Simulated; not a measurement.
We look at the formation energy of V_Ir in Ir (fcc, Fm-3m). Reaction: 31 Ir (fcc) → cell A.

Cell A: a supercell of 32 sites of Ir (fcc, Fm-3m) with one empty Ir site amid 12 Ir; spin state with PBE: run without spin, k-point mesh 5×5×5.
```
CELL_PARAMETERS angstrom
      7.74285     0.00000     0.00000
      0.00000     7.74285     0.00000
      0.00000     0.00000     7.74285
ATOMIC_POSITIONS crystal
  Ir 0.00000 0.24877 0.24877
  Ir 0.24877 0.00000 0.24877
  Ir 0.24877 0.24877 0.00000
  Ir 0.00000 0.00000 0.50000
  Ir 0.00000 0.24877 0.75123
  Ir 0.24877 0.00000 0.75123
  Ir 0.25006 0.25006 0.50000
  Ir 0.00000 0.50000 0.00000
  Ir 0.00000 0.75123 0.24877
  Ir 0.25006 0.50000 0.25006
  Ir 0.24877 0.75123 0.00000
  Ir 0.00000 0.50000 0.50000
  Ir 0.00000 0.75123 0.75123
  Ir 0.25006 0.50000 0.74994
  Ir 0.25006 0.74994 0.50000
  Ir 0.50000 0.00000 0.00000
  Ir 0.50000 0.25006 0.25006
  Ir 0.75123 0.00000 0.24877
  Ir 0.75123 0.24877 0.00000
  Ir 0.50000 0.00000 0.50000
  Ir 0.50000 0.25006 0.74994
  Ir 0.75123 0.00000 0.75123
  Ir 0.74994 0.25006 0.50000
  Ir 0.50000 0.50000 0.00000
  Ir 0.50000 0.74994 0.25006
  Ir 0.74994 0.50000 0.25006
  Ir 0.75123 0.75123 0.00000
  Ir 0.50000 0.50000 0.50000
  Ir 0.50000 0.74994 0.74994
  Ir 0.74994 0.50000 0.74994
  Ir 0.74994 0.74994 0.50000
```

Reference: Ir (fcc, Fm-3m), 32 atoms in the cell, a perfect crystal on lattice vectors that match the other cells'; spin state with PBE: run without spin, k-point mesh 5×5×5 on the run's own vectors.

All numbers come from an electronic-structure code, plane waves with PAW, its PAW set soft_1, cutoff 420 eV. The structures are at rest with PBE, within the held lattices. Neutral cells; Fermi-Dirac smearing of at most 0.10 eV in the solids, energies taken to zero width. Larger cells are relaxed from a start prepared with the learned potential CHGNet, on a coarser mesh till forces fall under 0.03 eV/Å, which some starts already meet. A dispersion term (D3(BJ), or D4 for r2SCAN) was computed beside these levels and is taken off wherever the name lacks it. No zero-point or thermal terms. No structure search was made; lower ones may exist. Spin-orbit coupling is left out. Values are for these cell sizes. Mesh and cell size may move defect energies by 0.1 eV or more. Cell A has symmetry Pm-3m and got no random move, so less symmetric positions, which may lie lower, weren't tried.

### Question
Give the value at the level PBE.

### Answer
1.73 eV, for 31 Ir (fcc) → cell A.
